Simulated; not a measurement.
Band offsets of GaAs less GaP at a (11-20) junction, both in the wurtzite type (GaP and GaAs held in this type, which need not be the stable form) on the lattice of GaAs, plain interfaces, from a 4/4 superlattice relaxed at PBE. Every level ran on that geometry; hybrids on coarser meshes.

Methods: PBE (plane waves to 420 eV, PAW); HSE06 (plane waves to 420 eV, PAW). Geometries and values that name no level are of the first. Spin–orbit coupling is left out; PBE gaps are too small against experiment. Its k-point mesh 5×5×2, Fermi–Dirac width 0.01 eV. HSE06 ran on meshes of its own (3×3×5, 3×3×1); its edges and gaps are taken over the mesh and over extra points off it, mostly where PBE has its edges.

```csv
level,valence offset (eV),conduction offset (eV),alignment
PBE,+0.21,–,–
"HSE06 edges, PBE line-up",___,___,–
HSE06,___,___,–
```

Task: What belongs in the gaps?

Result: 
- HSE06 edges, PBE line-up, valence offset (eV): +0.24
- HSE06 edges, PBE line-up, conduction offset (eV): -0.30
- HSE06, valence offset (eV): +0.26
- HSE06, conduction offset (eV): -0.27

Against the last row, PBE's valence offset differs by -0.05 eV (PBE less that row).
